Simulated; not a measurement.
```xyz
2
Lattice="0.0126 2.0029 2.0029 2.0029 0.0126 2.0029 2.0029 2.0029 0.0126" Properties=species:S:1:pos:R:3 pbc="T T T"
Li     0.0000     0.0000     0.0000
F      2.0092     2.0092     2.0092
```

Level of theory: PBE, rigid bands (plane waves, PAW, scalar-relativistic). Condition of this run: biaxial stress in (111) of 1.2 GPa (compression positive) (the target of the relaxation). Geometry: cell and atoms relaxed with PBEsol, then loaded as said.

### Question
What conductivity effective mass do dilute holes have at 300 K, taken from the conductivity averaged over directions? Does it depend on direction?

### Answer
3.5 mₑ from the averaged conductivity. It does depend on direction: holes are clearly heavier along [111], the normal of the stressed plane, than within that plane.

### Question
Predict the electron conductivity mass (n e² τ/σ) at 300 K, by direction if it differs.

### Answer
0.92 mₑ.

### Question
And the band gap?

### Answer
9.30 eV at this level; semilocal functionals usually fall short of the measured gap.

Rigid bands, one relaxation time for all states, no polarons. Spin-orbit coupling is left out. Geometry: cell and atoms relaxed with PBEsol.
